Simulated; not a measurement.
Cell and atoms of liquid or glassy (it is in mid-quench) Si18Pb6O42: The frame is taken from the quench, at a set temperature of 1232 K (mean kinetic temperature of the ramp that ends there 1396 K), run with the CHGNet potential and a short-range wall. O atoms were pushed apart under 1.9 Å during the dynamics, to hinder bonds among them. The volume is set by the preparation, not predicted. It is a model cell: composition and starting density were chosen by hand, and all elements were melted together. The stretch lasted under a few ps.

```xyz
66
Lattice="10.0348 0.0000 0.0000 0.0000 10.0348 0.0000 0.0000 0.0000 10.0348" Properties=species:S:1:pos:R:3 pbc="T T T"
Si     3.8860     9.3980     3.2752
Si     2.1091     8.0554     5.5109
Si     0.4152     5.6012     1.1173
Si     7.0601     3.8244     5.4197
Si     4.1466     7.4416     7.7780
Si     9.9135     2.6179     0.9791
Si     9.3616     4.2840     3.3663
Si     9.2580     9.6232     3.0651
Si     8.8832     7.7295     1.9616
Si     6.9667     8.3578     6.5756
Si     5.3332     2.0117     3.1980
Si     1.8111     8.9548     8.2965
Si     1.8738     1.2548     3.0164
Si     2.1387     3.8277     4.5926
Si     6.5665     8.5632     3.5813
Si     9.7920     7.1659     6.9320
Si     2.9070     5.4441     9.8504
Si     1.0749     4.0525     7.4620
Pb     9.1730     1.0961     6.5700
Pb     5.2121     1.5764     6.7978
Pb     7.0647     0.8293     0.0947
Pb     3.0456     1.0791     0.0976
Pb     7.7906     4.1378     8.4142
Pb     4.7844     5.0105     2.5554
O      3.0155     0.2552     2.2224
O      7.9591     2.8699     6.2992
O      9.8209     5.5423     7.2584
O      0.1632     5.4597     2.6267
O      7.9406     4.5852     4.1308
O      4.6428     0.6807     4.0578
O      2.4137     2.1118     4.2044
O      6.4611     1.6342     2.2138
O      9.5258     6.9378     0.7427
O      9.2212     1.6720     9.9391
O      3.7004     4.7700     0.9441
O      8.8894     9.4082     1.4659
O      1.3635     2.0058     1.6208
O      1.9701     9.3454     6.5508
O      7.0216     9.8766     7.0830
O      0.5883     0.3673     3.5082
O      5.7335     7.7342     7.3774
O      5.9038     2.2789     8.8805
O      0.6664     7.8070     8.2163
O      3.6222     8.7247     8.4111
O      2.1424     3.9576     6.2195
O      1.7594     6.1999     0.4638
O      9.1122     3.0661     2.3581
O      3.0341     7.0088     6.5142
O      0.4914     3.7379     4.3706
O      7.2405     7.6239     2.2056
O      4.1476     2.6844     2.3574
O      0.5673     7.5125     5.5906
O      2.0676     4.5138     8.7345
O      5.8341     2.7316     4.7297
O      0.0560     4.1706     0.5265
O      4.1849     6.2160     8.9156
O      0.0743     2.8275     7.7612
O      2.9378     4.8765     3.6267
O      9.5064     7.9559     3.4055
O      2.5925     8.3174     3.9811
O      7.7752     9.8183     3.6995
O      5.0771     8.4334     2.6968
O      1.4114     0.0319     9.3241
O      6.2163     4.5437     6.4686
O      6.7485     7.9202     5.0875
O      8.4017     7.9238     7.3248
```

Computed with PBE, scalar-relativistic without spin-orbit coupling (plane waves to 420 eV, PAW). Sampling: the zone centre alone; Fermi-Dirac width 0.1 eV; no spin polarisation.

Q: What static pressure (without the ions' kinetic part) does the frame have on this sampling and cutoff?

A: 2.45 GPa

Q: Give the DFT forces beside those of the CHGNet potential, and the mean absolute difference of the components.

A: 
```json
[
 {"atom": "Si1", "Fx": "-0.49", "Fy": "-0.15", "Fz": "2.18", "Fx CHGNet": "-0.54", "Fy CHGNet": "-0.34", "Fz CHGNet": "2.06"},
 {"atom": "Si2", "Fx": "0.33", "Fy": "-0.52", "Fz": "3.01", "Fx CHGNet": "0.33", "Fy CHGNet": "-0.58", "Fz CHGNet": "2.72"},
 {"atom": "Si3", "Fx": "0.35", "Fy": "2.13", "Fz": "-3.47", "Fx CHGNet": "0.20", "Fy CHGNet": "2.14", "Fz CHGNet": "-3.33"},
 {"atom": "Si4", "Fx": "-0.68", "Fy": "-0.93", "Fz": "-4.19", "Fx CHGNet": "-0.53", "Fy CHGNet": "-1.02", "Fz CHGNet": "-4.44"},
 {"atom": "Si5", "Fx": "2.13", "Fy": "-5.51", "Fz": "-2.11", "Fx CHGNet": "1.86", "Fy CHGNet": "-5.23", "Fz CHGNet": "-2.10"},
 {"atom": "Si6", "Fx": "-0.39", "Fy": "-0.38", "Fz": "0.96", "Fx CHGNet": "-0.22", "Fy CHGNet": "-0.53", "Fz CHGNet": "0.94"},
 {"atom": "Si7", "Fx": "0.29", "Fy": "-1.33", "Fz": "2.14", "Fx CHGNet": "0.36", "Fy CHGNet": "-1.21", "Fz CHGNet": "1.69"},
 {"atom": "Si8", "Fx": "0.40", "Fy": "-0.11", "Fz": "0.14", "Fx CHGNet": "0.40", "Fy CHGNet": "-0.43", "Fz CHGNet": "0.36"},
 {"atom": "Si9", "Fx": "-3.03", "Fy": "0.44", "Fz": "-2.62", "Fx CHGNet": "-3.03", "Fy CHGNet": "0.47", "Fz CHGNet": "-2.15"},
 {"atom": "Si10", "Fx": "0.54", "Fy": "0.86", "Fz": "4.09", "Fx CHGNet": "0.68", "Fy CHGNet": "0.41", "Fz CHGNet": "3.86"},
 {"atom": "Si11", "Fx": "-0.74", "Fy": "0.47", "Fz": "1.31", "Fx CHGNet": "-1.08", "Fy CHGNet": "0.13", "Fz CHGNet": "1.93"},
 {"atom": "Si12", "Fx": "1.14", "Fy": "-0.62", "Fz": "-3.62", "Fx CHGNet": "1.53", "Fy CHGNet": "-0.53", "Fz CHGNet": "-3.75"},
 {"atom": "Si13", "Fx": "-0.90", "Fy": "0.89", "Fz": "-1.70", "Fx CHGNet": "-0.66", "Fy CHGNet": "0.15", "Fz CHGNet": "-1.76"},
 {"atom": "Si14", "Fx": "-0.43", "Fy": "-0.49", "Fz": "-1.82", "Fx CHGNet": "-0.33", "Fy CHGNet": "-0.61", "Fz CHGNet": "-2.00"},
 {"atom": "Si15", "Fx": "3.17", "Fy": "-1.12", "Fz": "-3.24", "Fx CHGNet": "2.53", "Fy CHGNet": "-1.01", "Fz CHGNet": "-3.26"},
 {"atom": "Si16", "Fx": "1.50", "Fy": "-1.02", "Fz": "3.02", "Fx CHGNet": "1.28", "Fy CHGNet": "-0.62", "Fz CHGNet": "2.66"},
 {"atom": "Si17", "Fx": "4.14", "Fy": "-1.58", "Fz": "-5.55", "Fx CHGNet": "3.72", "Fy CHGNet": "-1.51", "Fz CHGNet": "-5.51"},
 {"atom": "Si18", "Fx": "-0.13", "Fy": "2.25", "Fz": "1.01", "Fx CHGNet": "0.02", "Fy CHGNet": "2.23", "Fz CHGNet": "1.29"},
 {"atom": "Pb19", "Fx": "0.55", "Fy": "-0.42", "Fz": "0.07", "Fx CHGNet": "0.46", "Fy CHGNet": "-0.38", "Fz CHGNet": "0.23"},
 {"atom": "Pb20", "Fx": "0.23", "Fy": "0.01", "Fz": "1.17", "Fx CHGNet": "0.04", "Fy CHGNet": "-0.23", "Fz CHGNet": "0.72"},
 {"atom": "Pb21", "Fx": "-0.55", "Fy": "-0.53", "Fz": "0.37", "Fx CHGNet": "0.05", "Fy CHGNet": "-0.06", "Fz CHGNet": "0.63"},
 {"atom": "Pb22", "Fx": "2.00", "Fy": "2.14", "Fz": "-0.64", "Fx CHGNet": "1.68", "Fy CHGNet": "1.87", "Fz CHGNet": "-0.60"},
 {"atom": "Pb23", "Fx": "-1.16", "Fy": "-0.48", "Fz": "-0.59", "Fx CHGNet": "-0.76", "Fy CHGNet": "-0.37", "Fz CHGNet": "-0.52"},
 {"atom": "Pb24", "Fx": "2.09", "Fy": "-0.35", "Fz": "2.17", "Fx CHGNet": "1.73", "Fy CHGNet": "-0.35", "Fz CHGNet": "1.95"},
 {"atom": "O25", "Fx": "-1.39", "Fy": "-1.20", "Fz": "0.87", "Fx CHGNet": "-1.52", "Fy CHGNet": "-0.99", "Fz CHGNet": "0.65"},
 {"atom": "O26", "Fx": "1.30", "Fy": "-1.46", "Fz": "0.59", "Fx CHGNet": "1.41", "Fy CHGNet": "-1.41", "Fz CHGNet": "0.53"},
 {"atom": "O27", "Fx": "0.92", "Fy": "-1.53", "Fz": "-0.24", "Fx CHGNet": "0.96", "Fy CHGNet": "-1.83", "Fz CHGNet": "-0.19"},
 {"atom": "O28", "Fx": "-0.83", "Fy": "0.59", "Fz": "3.29", "Fx CHGNet": "-0.64", "Fy CHGNet": "0.64", "Fz CHGNet": "3.41"},
 {"atom": "O29", "Fx": "-0.23", "Fy": "-0.26", "Fz": "0.94", "Fx CHGNet": "-0.40", "Fy CHGNet": "-0.27", "Fz CHGNet": "1.15"},
 {"atom": "O30", "Fx": "-0.23", "Fy": "-3.34", "Fz": "-0.04", "Fx CHGNet": "-0.16", "Fy CHGNet": "-2.77", "Fz CHGNet": "-0.21"},
 {"atom": "O31", "Fx": "-0.07", "Fy": "1.80", "Fz": "1.78", "Fx CHGNet": "0.14", "Fy CHGNet": "2.15", "Fz CHGNet": "1.87"},
 {"atom": "O32", "Fx": "1.93", "Fy": "-0.82", "Fz": "-1.16", "Fx CHGNet": "1.95", "Fy CHGNet": "-0.72", "Fz CHGNet": "-1.42"},
 {"atom": "O33", "Fx": "-0.68", "Fy": "-1.31", "Fz": "-0.27", "Fx CHGNet": "-0.72", "Fy CHGNet": "-1.12", "Fz CHGNet": "-0.05"},
 {"atom": "O34", "Fx": "-0.28", "Fy": "0.95", "Fz": "0.86", "Fx CHGNet": "-0.52", "Fy CHGNet": "0.77", "Fz CHGNet": "0.74"},
 {"atom": "O35", "Fx": "-0.71", "Fy": "-1.42", "Fz": "-1.92", "Fx CHGNet": "-0.20", "Fy CHGNet": "-1.35", "Fz CHGNet": "-1.46"},
 {"atom": "O36", "Fx": "1.78", "Fy": "-0.73", "Fz": "0.96", "Fx CHGNet": "1.91", "Fy CHGNet": "-0.50", "Fz CHGNet": "0.65"},
 {"atom": "O37", "Fx": "-0.73", "Fy": "0.43", "Fz": "-0.75", "Fx CHGNet": "-0.72", "Fy CHGNet": "0.49", "Fz CHGNet": "-0.55"},
 {"atom": "O38", "Fx": "0.07", "Fy": "0.94", "Fz": "0.92", "Fx CHGNet": "-0.03", "Fy CHGNet": "1.11", "Fz CHGNet": "1.25"},
 {"atom": "O39", "Fx": "-0.32", "Fy": "2.34", "Fz": "-1.09", "Fx CHGNet": "-0.34", "Fy CHGNet": "2.49", "Fz CHGNet": "-0.93"},
 {"atom": "O40", "Fx": "-1.11", "Fy": "-0.07", "Fz": "0.30", "Fx CHGNet": "-0.93", "Fy CHGNet": "0.01", "Fz CHGNet": "0.10"},
 {"atom": "O41", "Fx": "-2.09", "Fy": "-1.27", "Fz": "0.49", "Fx CHGNet": "-2.08", "Fy CHGNet": "-1.38", "Fz CHGNet": "0.48"},
 {"atom": "O42", "Fx": "0.67", "Fy": "0.47", "Fz": "-0.99", "Fx CHGNet": "0.36", "Fy CHGNet": "0.45", "Fz CHGNet": "-0.53"},
 {"atom": "O43", "Fx": "0.71", "Fy": "-0.04", "Fz": "-0.02", "Fx CHGNet": "0.94", "Fy CHGNet": "-0.15", "Fz CHGNet": "-0.13"},
 {"atom": "O44", "Fx": "-4.19", "Fy": "4.19", "Fz": "2.65", "Fx CHGNet": "-4.40", "Fy CHGNet": "4.13", "Fz CHGNet": "2.57"},
 {"atom": "O45", "Fx": "0.31", "Fy": "-0.08", "Fz": "0.33", "Fx CHGNet": "0.20", "Fy CHGNet": "-0.02", "Fz CHGNet": "0.26"},
 {"atom": "O46", "Fx": "-2.80", "Fy": "2.97", "Fz": "2.30", "Fx CHGNet": "-2.60", "Fy CHGNet": "2.87", "Fz CHGNet": "2.24"},
 {"atom": "O47", "Fx": "-0.87", "Fy": "-1.65", "Fz": "-0.40", "Fx CHGNet": "-0.89", "Fy CHGNet": "-1.58", "Fz CHGNet": "-0.39"},
 {"atom": "O48", "Fx": "1.14", "Fy": "1.04", "Fz": "-0.47", "Fx CHGNet": "1.31", "Fy CHGNet": "0.95", "Fz CHGNet": "-0.39"},
 {"atom": "O49", "Fx": "-0.33", "Fy": "0.36", "Fz": "0.36", "Fx CHGNet": "-0.35", "Fy CHGNet": "0.37", "Fz CHGNet": "0.52"},
 {"atom": "O50", "Fx": "-0.23", "Fy": "-0.19", "Fz": "2.00", "Fx CHGNet": "-0.13", "Fy CHGNet": "-0.40", "Fz CHGNet": "1.83"},
 {"atom": "O51", "Fx": "0.39", "Fy": "0.60", "Fz": "0.68", "Fx CHGNet": "0.31", "Fy CHGNet": "0.52", "Fz CHGNet": "0.22"},
 {"atom": "O52", "Fx": "-0.13", "Fy": "-0.53", "Fz": "-1.02", "Fx CHGNet": "-0.21", "Fy CHGNet": "-0.59", "Fz CHGNet": "-0.97"},
 {"atom": "O53", "Fx": "-0.33", "Fy": "-0.82", "Fz": "-0.98", "Fx CHGNet": "-0.33", "Fy CHGNet": "-0.66", "Fz CHGNet": "-1.11"},
 {"atom": "O54", "Fx": "0.99", "Fy": "0.72", "Fz": "-1.57", "Fx CHGNet": "1.00", "Fy CHGNet": "0.67", "Fz CHGNet": "-1.71"},
 {"atom": "O55", "Fx": "0.41", "Fy": "0.08", "Fz": "-2.38", "Fx CHGNet": "0.33", "Fy CHGNet": "-0.09", "Fz CHGNet": "-2.49"},
 {"atom": "O56", "Fx": "-1.98", "Fy": "0.46", "Fz": "-0.02", "Fx CHGNet": "-1.94", "Fy CHGNet": "0.33", "Fz CHGNet": "-0.02"},
 {"atom": "O57", "Fx": "1.05", "Fy": "1.05", "Fz": "-0.24", "Fx CHGNet": "0.88", "Fy CHGNet": "0.91", "Fz CHGNet": "-0.30"},
 {"atom": "O58", "Fx": "-1.97", "Fy": "-1.17", "Fz": "2.55", "Fx CHGNet": "-1.62", "Fy CHGNet": "-1.10", "Fz CHGNet": "2.50"},
 {"atom": "O59", "Fx": "1.21", "Fy": "1.32", "Fz": "0.39", "Fx CHGNet": "1.19", "Fy CHGNet": "1.38", "Fz CHGNet": "-0.13"},
 {"atom": "O60", "Fx": "2.67", "Fy": "2.11", "Fz": "-0.52", "Fx CHGNet": "2.72", "Fy CHGNet": "1.93", "Fz CHGNet": "-0.50"},
 {"atom": "O61", "Fx": "-1.71", "Fy": "0.16", "Fz": "1.40", "Fx CHGNet": "-2.12", "Fy CHGNet": "0.16", "Fz CHGNet": "1.36"},
 {"atom": "O62", "Fx": "0.20", "Fy": "0.98", "Fz": "2.02", "Fx CHGNet": "0.19", "Fy CHGNet": "1.14", "Fz CHGNet": "2.14"},
 {"atom": "O63", "Fx": "-0.62", "Fy": "-0.16", "Fz": "-0.12", "Fx CHGNet": "-0.35", "Fy CHGNet": "0.11", "Fz CHGNet": "0.15"},
 {"atom": "O64", "Fx": "-1.00", "Fy": "2.59", "Fz": "2.22", "Fx CHGNet": "-1.19", "Fy CHGNet": "2.65", "Fz CHGNet": "2.51"},
 {"atom": "O65", "Fx": "-0.99", "Fy": "-0.33", "Fz": "-3.81", "Fx CHGNet": "-0.76", "Fy CHGNet": "-0.38", "Fz CHGNet": "-3.44"},
 {"atom": "O66", "Fx": "-0.28", "Fy": "-1.47", "Fz": "-1.99", "Fx CHGNet": "-0.38", "Fy CHGNet": "-1.33", "Fz CHGNet": "-1.84"}
]
```
(forces in eV/Å)
Mean absolute difference 0.169 eV/Å against an r.m.s. DFT component of 1.62 eV/Å.
